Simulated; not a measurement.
Co5Ge7 (space group I4mm, No. 107; non-magnetic; built by placing the elements on the sites of a known structure type)

```
Co5Ge7
1.0
   -3.81969     3.81969     2.90204
    3.81969    -3.81969     2.90204
    3.81969     3.81969    -2.90204
Ge Co
7 5
Direct
  0.27915   0.70865   0.00000
  0.27915   0.27915   0.57050
  0.70865   0.27915   0.00000
  0.70865   0.70865   0.42950
  0.07928   0.57928   0.50000
  0.57928   0.07928   0.50000
  0.10074   0.10074   0.00000
  0.82067   0.57890   0.75824
  0.06243   0.82067   0.24176
  0.82067   0.06243   0.24176
  0.57890   0.82067   0.75824
  0.49642   0.49642   0.00000
```

Level of theory: PBE/PAW, scalar-relativistic without spin-orbit coupling. Γ-centred 8×8×8 mesh, Fermi–Dirac width 0.05 eV.

```json
{
 "volume_per_atom": "14.11 Å³",
 "density": "7.87 g/cm³",
 "band_gap": "zero",
 "total_energy": "-4641.498 eV/atom (σ→0; compares only within this code and set-up)"
}
```

Stability against distortions was not tested. Seeded moments were not kept for the base. All final runs are without spin polarisation. An odd electron count without spin: Co5Ge7.
